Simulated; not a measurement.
Band offsets of HgSe less MgTe at a (110) junction, both in the zinc blende type (MgTe held in this type, which need not be the stable form) on the lattice of MgTe (HgSe is stretched in the plane to fit), plain interfaces, from a 7/7 superlattice relaxed at PBE. Every level ran on that geometry; hybrids on coarser meshes.

Levels used, each named beside its values: PBE (plane waves to 420 eV, PAW); HSE06 (plane waves to 420 eV, PAW); HSE06 with spin-orbit coupling (plane waves to 420 eV, PAW). Geometries and values that name no level are of the first. Values not marked SOC have no spin–orbit coupling. Its k-point mesh 7×5×1, Fermi–Dirac width 0.01 eV. HSE06 ran on meshes of its own (4×3×4, 4×3×5, 4×3×1); its edges and gaps are taken over the mesh and over extra points off it, mostly where PBE has its edges.

| level | valence offset (eV) | conduction offset (eV) | alignment |
|---|---|---|---|
| HSE06 | +0.67 | – | – |
| HSE06+SOC | +0.48 | -2.36 | type I |

Task: Why is there no PBE row?

Result: PBE closes the gap, or all but closes it, in a layer or in the superlattice, so band counts don't tell its edges and its line-up can't be trusted. This is not PBE's failure alone: unstrained HgSe is a zero-gap semimetal. The hybrid rows also rest on a stretched HgSe layer whose gap is small at best (about 0.2 eV on their coarse meshes, which can miss the true edges), so the conduction offset and the type I label are tentative.
